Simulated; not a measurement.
Base system: Cu3N (space group Pm-3m, No. 221; a = 3.765 Å).

Structures relaxed with PBEsol (plane waves to 420 eV, PAW, scalar-relativistic without spin-orbit coupling).

Base:

Simulated powder pattern, Cu Kα, λ = 1.54184 Å (kinematic, ideal powder, no thermal factors, no anomalous dispersion; the 10 strongest lines at most, above 2 %, up to 2θ = 90°):

| 2θ (°) | I/Imax (%) | hkl |
|---|---|---|
| 23.63 | 64 | (100) |
| 33.67 | 22 | (110) |
| 41.55 | 100 | (111) |
| 48.35 | 60 | (200) |
| 54.50 | 22 | (210) |
| 60.21 | 8.3 | (211) |
| 70.78 | 34 | (220) |
| 75.80 | 9.1 | (221) |
| 80.71 | 3.4 | (310) |
| 85.55 | 32 | (311) |

One thing is altered: Zn replaces 50.0 % of the Cu, ordered in a cell of 8 atoms (starting symmetry Cmmm) and fully relaxed.

Starting cell:

```
CELL_PARAMETERS angstrom
     -3.92176     0.00000     0.00000
      0.00000    -3.92176    -3.92176
      0.00000    -3.92176     3.92176
ATOMIC_POSITIONS crystal
  N  0.00000 0.00000 0.00000
  N  0.00000 0.50000 0.50000
  Cu 0.50000 0.00000 0.00000
  Zn 0.50000 0.50000 0.50000
  Cu 0.00000 0.75000 0.25000
  Cu 0.00000 0.25000 0.75000
  Zn 0.00000 0.75000 0.75000
  Zn 0.00000 0.25000 0.25000
```

After the change:

Simulated powder pattern, Cu Kα, λ = 1.54184 Å (kinematic, ideal powder, no thermal factors, no anomalous dispersion; the 10 strongest lines at most, above 2 %, up to 2θ = 90°):

| 2θ (°) | I/Imax (%) | hkl |
|---|---|---|
| 21.34 | 23 | (020) |
| 23.17 | 20 | (001) |
| 23.56 | 20 | (200) |
| 39.87 | 100 | (221) |
| 43.46 | 25 | (040) |
| 47.35 | 19 | (002) |
| 48.19 | 18 | (400) |
| 66.22 | 13 | (042) |
| 66.89 | 12 | (440) |
| 77.34 | 13 | (261) |

The indices refer to each structure's own conventional cell; one index is shown for lines that coincide. The space group is now Cmmm (No. 65).

These are small ordered cells, not random alloys; other orderings at the same x differ. Stability against distortions was not tested. All final runs are without spin polarisation. An odd electron count without spin: Zn3Cu3N2. Zn3Cu3N2 has a high density of states at the Fermi level and may be magnetic at this level.

The program is an electronic-structure code.
